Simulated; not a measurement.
Cost and result by functional for the adsorption energy of NH2 on the 1x1 (100) surface of rock-salt TiN (cut with top plane N + Ti), one in a 2x2 cell, started at the site 'bridge N-Ti (span 2.1 Å)', in the program (plane waves, PAW). Single points on the PBE structure, on one kind of machine; costs are rough ratios of the slab run's core time (references not counted) to the cheapest single point. r2SCAN's cost holds its higher cutoff (500 against 420 eV). Differences are taken against r2SCAN for comparison alone: no measured value is at hand, so the table doesn't rank accuracy.

Host crystal: rock-salt TiN, a metal or without a clear band gap (PBE).

Model: 35-atom slab, 6.5 Å thick at the start under the adsorbate (thin: gaps and levels are the slab's own), 5x5x1 mesh, Fermi-Dirac 0.1 eV, dipole correction, 16 atoms held, the rest relaxed; no symmetry held; no spin, no spin-orbit, no U, no dispersion correction. At the end it is bonded to Ti. In PBE it is, or lies within 0.03 eV of, the lowest of the starts that converged. These notes are the PBE run's. Adsorption energies are against NH3(g) − ½ H2(g). A negative adsorption energy means that the adsorbate is more stable on the surface than in its reference.

```
functional                     relative cost  adsorption energy (eV)  less r2SCAN (eV)
-----------------------------  -------------  ----------------------  ----------------
RPBE                                       1                   -0.06              0.35
r2SCAN                                     2                   -0.42              0.00
PBE (the relaxed run's value)              –                   -0.15              0.27
```

The values span 0.35 eV, while the single points' costs differ by a factor of roughly 2. Differences are of unrounded values.

The program is a code for electronic structure.
